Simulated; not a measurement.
GaSb: response to strain

Consider GaSb in the zinc blende structure (space group F-43m, No. 216).

```
CELL_PARAMETERS angstrom
      0.00000     3.10671     3.10671
      3.10671     0.00000     3.10671
      3.10671     3.10671     0.00000
ATOMIC_POSITIONS crystal
  Ga 0.00000 0.00000 0.00000
  Sb 0.25000 0.25000 0.25000
```

Cartesian axes are those of the cell as printed.

Strains are applied to the cell and any free atomic positions relax.

All numbers come from plane-wave PAW DFT at the PBE level (unnamed code 420 eV), no spin-orbit coupling.

Notes on the quantities. energy relative to the base: free energy F.

| variant | energy relative to the base | shortest interatomic distance |
|---|---|---|
| base | 0 meV/atom | 2.690 Å |
| tensor shear ε_xy = +0.86 % | +1.0 meV/atom | 2.684 Å |
| tensor shear ε_xy = +1.71 % | +4.0 meV/atom | 2.677 Å |
| tensor shear ε_xy = +1.14 % | +1.8 meV/atom | 2.681 Å |
| tensor shear ε_xy = +2.00 % | +5.5 meV/atom | 2.675 Å |
| tensor shear ε_xy = +0.29 % | +0.1 meV/atom | 2.688 Å |
| tensor shear ε_xy = +0.57 % | +0.4 meV/atom | 2.686 Å |
| tensor shear ε_xy = +1.43 % | +2.8 meV/atom | 2.679 Å |

Stability against distortions was not tested. The final runs are not spin-polarised.
